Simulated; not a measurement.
Step 1 of the relaxation of Ir on the W site in monolayer 1H WSe2, charge 0: positions (Å) and forces (eV/Å). The numbers are results of PBE, PAW (plane waves to 420 eV), not measurements. Γ-point k-points, spin-polarised from a moment of 3 μB. The relaxation began from host sites, with small random moves.

```
108
Lattice="19.9213 0.0000 0.0000 -9.9607 17.2524 0.0000 0.0000 0.0000 20.0000" Properties=species:S:1:pos:R:3:forces:R:3 pbc="T T T"
Ir    -0.0113     1.8779     9.9559    0.0400    0.5860   -0.0497
Se     1.6018     0.9724    11.6756    0.1270    0.1346    0.3732
Se     1.6402     1.0138     8.3337    0.2602   -0.4401    0.2529
W     -1.6750     4.7357    10.0130   -0.6718    1.6321   -0.3257
Se    -0.0053     3.8891    11.6556    0.0409   -0.6309    0.6743
Se    -0.0498     3.8004     8.3204    0.2517   -0.3712    0.0149
W     -3.3194     7.6760    10.0034   -0.0102   -0.3445   -0.1903
Se    -1.6526     6.7119    11.6743   -0.0561   -0.2420    0.0307
Se    -1.6562     6.7013     8.3227   -0.0158   -0.1701    0.1750
W     -4.9770    10.5401     9.9922   -0.0880    0.0677    0.2232
Se    -3.3196     9.5795    11.6711   -0.0237    0.0812    0.1865
Se    -3.3183     9.5839     8.3303    0.0092   -0.0210   -0.2089
W     -6.6440    13.4203    10.0081    0.0086    0.0471   -0.1440
Se    -4.9774    12.4675    11.6826   -0.0042   -0.1208   -0.0889
Se    -4.9720    12.4577     8.3239   -0.1134    0.0609    0.0110
W     -8.3303    16.3039    10.0512    0.7049   -0.6222   -1.2058
Se    -6.6380    15.3395    11.6861   -0.0359    0.0698    0.0559
Se    -6.6373    15.3356     8.3131   -0.2964    0.1909    0.3371
W      3.3184     1.9260    10.0593    0.5849   -0.0395   -1.1121
Se     4.9724     0.9571    11.6825    0.1436   -0.1488    0.2571
Se     4.9866     0.9616     8.3272   -0.3372    0.0154    0.0722
W      1.6130     4.7773     9.9660    1.2334    0.9017    0.2992
Se     3.3255     3.8397    11.6741   -0.3688    0.2456    0.0894
Se     3.3185     3.8303     8.3296   -0.0409   -0.1187    0.1671
W     -0.0040     7.6696    10.0079    0.1517    0.0475   -0.2375
Se     1.6518     6.7059    11.6778   -0.0825   -0.1861   -0.0713
Se     1.6531     6.7129     8.3172   -0.1194   -0.0119   -0.0694
W     -1.6621    10.5345    10.0015    0.0881    0.1811   -0.1286
Se     0.0044     9.5879    11.6713   -0.0741   -0.0248    0.1819
Se     0.0003     9.5762     8.3184   -0.0557    0.0607   -0.0106
W     -3.3128    13.4137     9.9983   -0.1674    0.1669    0.0909
Se    -1.6665    12.4537    11.6779    0.0681    0.0041    0.0294
Se    -1.6668    12.4659     8.3200    0.1030   -0.1328   -0.0039
W     -4.9879    16.2959     9.9956    0.1607   -0.0785    0.0512
Se    -3.3257    15.3331    11.6852    0.0445    0.0359   -0.1777
Se    -3.3157    15.3320     8.3146   -0.0659    0.0226    0.0971
W      6.6402     1.9082     9.9978   -0.0781    0.2586    0.0600
Se     8.2937     0.9616    11.6736    0.0579   -0.0446    0.0836
Se     8.3024     0.9497     8.3220   -0.0590    0.0903   -0.1159
W      4.9836     4.7964    10.0073   -0.0292   -0.0651   -0.1897
Se     6.6445     3.8417    11.6804    0.0276   -0.1283   -0.0345
Se     6.6478     3.8338     8.3164   -0.0404   -0.0055    0.1561
W      3.3132     7.6622     9.9992    0.0990   -0.0863    0.0537
Se     4.9844     6.7069    11.6862   -0.0890    0.0437   -0.0306
Se     4.9790     6.7015     8.3259    0.0053    0.0571   -0.0183
W      1.6541    10.5368     9.9977    0.0344    0.1154   -0.0875
Se     3.3122     9.5852    11.6744    0.0005   -0.0669    0.0820
Se     3.3228     9.5852     8.3301   -0.0721   -0.0504   -0.1278
W     -0.0081    13.4224    10.0009    0.0169   -0.0590   -0.0319
Se     1.6547    12.4578    11.6716    0.0023    0.0150    0.0599
Se     1.6518    12.4630     8.3233    0.0634   -0.0156    0.0460
W     -1.6640    16.3003     9.9950    0.1038   -0.2366    0.2118
Se     0.0036    15.3291    11.6837   -0.1050    0.1112   -0.0796
Se     0.0081    15.3391     8.3203   -0.1474   -0.0441   -0.0259
W      9.9532     1.9166     9.9951    0.0865    0.0261    0.2126
Se    11.6266     0.9653    11.6791   -0.0685   -0.0747   -0.1135
Se    11.6125     0.9550     8.3219    0.0917    0.0240    0.0093
W      8.3079     4.7965    10.0031   -0.0562   -0.1624   -0.1217
Se     9.9656     3.8410    11.6809   -0.0719   -0.1351    0.0148
Se     9.9640     3.8257     8.3232   -0.0668    0.0720   -0.0636
W      6.6414     7.6597    10.0040   -0.0251    0.0627   -0.0916
Se     8.2997     6.7006    11.6762    0.0215    0.0938    0.1308
Se     8.3078     6.7086     8.3269   -0.0596   -0.0047   -0.0705
W      4.9726    10.5396    10.0030    0.0908    0.0391   -0.0334
Se     6.6372     9.5826    11.6703   -0.0034   -0.0038    0.1328
Se     6.6335     9.5819     8.3266    0.0445   -0.0061    0.0179
W      3.3205    13.4239    10.0072   -0.0816   -0.0562   -0.1612
Se     4.9758    12.4620    11.6709    0.0891    0.0031    0.0979
Se     4.9812    12.4608     8.3305   -0.0401   -0.0177   -0.0715
W      1.6548    16.2881     9.9956    0.1533    0.1301    0.1635
Se     3.3230    15.3440    11.6780   -0.0394   -0.0122   -0.0144
Se     3.3212    15.3268     8.3191   -0.0467    0.0708   -0.0144
W     13.2839     1.9250     9.9972   -0.0294   -0.2154   -0.0157
Se    14.9491     0.9577    11.6746    0.0813    0.0898   -0.0677
Se    14.9424     0.9510     8.3264    0.1656    0.2164   -0.0963
W     11.6138     4.7867    10.0012    0.1739    0.0400   -0.0546
Se    13.2829     3.8301    11.6705   -0.0909    0.0388    0.1690
Se    13.2795     3.8252     8.3195   -0.0633    0.1065   -0.0421
W      9.9618     7.6598    10.0042   -0.0701    0.1653   -0.0364
Se    11.6120     6.7079    11.6773    0.1130   -0.0452    0.0888
Se    11.6205     6.7044     8.3291    0.0406    0.0217   -0.0367
W      8.2952    10.5476    10.0057    0.1246   -0.0625   -0.1269
Se     9.9677     9.5821    11.6835   -0.1414    0.0035   -0.0352
Se     9.9566     9.5767     8.3220   -0.0285    0.0519    0.0791
W      6.6472    13.4205     9.9943   -0.0734    0.0720    0.1428
Se     8.2989    12.4688    11.6794    0.0200   -0.0746    0.0303
Se     8.3006    12.4614     8.3126    0.0401   -0.0664    0.0683
W      4.9809    16.2975     9.9918   -0.0399   -0.1583    0.2638
Se     6.6323    15.3381    11.6813    0.0232    0.0698   -0.0385
Se     6.6406    15.3385     8.3300   -0.3004   -0.1486   -0.5850
W     16.6068     1.9766    10.0015   -0.6847   -1.1154   -0.0027
Se    18.2237     0.9739    11.7226    0.0117   -0.2964   -0.4419
Se    18.3184     0.9706     8.3353   -0.4907   -0.0886   -0.0154
W     14.9325     4.7902    10.0019    0.2654   -0.0559   -0.0745
Se    16.5994     3.8252    11.6803   -0.1681    0.2492    0.3840
Se    16.5960     3.8279     8.3259   -0.1195    0.2395   -0.3506
W     13.2819     7.6691    10.0088   -0.1206   -0.0915   -0.2490
Se    14.9405     6.7117    11.6698    0.0343   -0.0280    0.1760
Se    14.9385     6.7034     8.3279    0.0218    0.0922   -0.0184
W     11.6120    10.5428    10.0019    0.2267   -0.0496   -0.0548
Se    13.2830     9.5768    11.6745   -0.0186    0.1522    0.0364
Se    13.2858     9.5790     8.3165   -0.1098    0.0413    0.0988
W      9.9645    13.4104    10.0011   -0.1384    0.1599    0.0558
Se    11.6166    12.4602    11.6864    0.0480   -0.0576   -0.0077
Se    11.6183    12.4618     8.3300    0.0736   -0.0514   -0.0813
W      8.2663    16.2687     9.9577    0.3893   -0.0387    1.1984
Se     9.9674    15.3355    11.6844   -0.4941   -0.0180   -0.0505
Se     9.9624    15.3307     8.3290    0.1263    0.0661    0.0089
```

The cell's energy here lies 0.57 eV above the relaxed end, reached after 5 steps.
